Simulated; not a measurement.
The reference is MgO in the rock salt structure (space group Fm-3m, No. 225; a = 4.204 Å).

Structures relaxed with DFT with r2SCAN, PAW potentials and a 500 eV plane-wave cutoff, spin-orbit coupling left out.

Base:

Simulated powder pattern, Cu Kα1, λ = 1.54056 Å (kinematic, ideal powder, no thermal factors, no anomalous dispersion; the 8 strongest lines at most, above 2 %, up to 2θ = 90°):

```tsv
2θ (°)	I/Imax (%)	hkl
37.00	10	(111)
42.99	100	(200)
62.42	56	(220)
74.84	7.0	(311)
78.79	17	(222)
```

Modification: every lattice vector is shortened by 0.63 %, atoms relaxed at fixed cell.

Question: Predict the new powder pattern.

Answer: 
Simulated powder pattern, Cu Kα1, λ = 1.54056 Å (kinematic, ideal powder, no thermal factors, no anomalous dispersion; the 8 strongest lines at most, above 2 %, up to 2θ = 90°):

```
2θ (°)  I/Imax (%)    hkl
------  ----------  -----
37.25           10  (111)
43.28          100  (200)
62.86           55  (220)
75.39          7.0  (311)
79.39           16  (222)
```

The indices refer to the base's conventional cell; one index is shown for lines that coincide.

The cells carry an imposed strain or load. Whether these cells are dynamically stable was not tested.
